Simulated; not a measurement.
An input (PBE (PAW, no spin-orbit coupling)):

Input:
```yaml
crystal:
  lattice:
    - [4.4879204969, 0, 0]
    - [0, 6.3468780336, 0]
    - [2.2439602485, 3.1734390168, 2.3405652648]
  atoms:
    - { symbol: I, position: [0, 0, 0] }
    - { symbol: Na, position: [0, 0.5, 0] }
basis: { ecutwfc: 420, ecutrho_ratio: 4, xc_grid: 2, fft_grid_basis: typed }
kpoints: { mp_grid: { grid: [9, 9, 9] } }
hamiltonian:
  xc: pbe
  dispersion: none
  pseudopotentials: { kind: paw }
scf: { occupations: { method: fermi_dirac, width: 0.05 } }
relax: { f_tol: 0.005, max_steps: 50, cell: { stress_tol: 0.01, fix: [a, b, gamma] } }
output: { forces: true, stress: true }
checkpoint: { write: state.ck, write_every: 1000 }
```

**Question.** Which symmetry and how many k-points will the program report, and about how many plane waves at Γ?

**Answer.** Space group Immm (ITA 71) with 8 operations, k-points 125 of 729, and 1311 plane waves at Γ.

**Question.** And the final pressure?

**Answer.** 0.58 GPa (compression positive).

The cells carry an imposed strain or load. No phonon test of stability was made. The cell was made from NaI in the rock salt structure (space group Fm-3m, No. 225) by this change: biaxial strain −2.79 %, plane normal [110], relaxed out of plane.
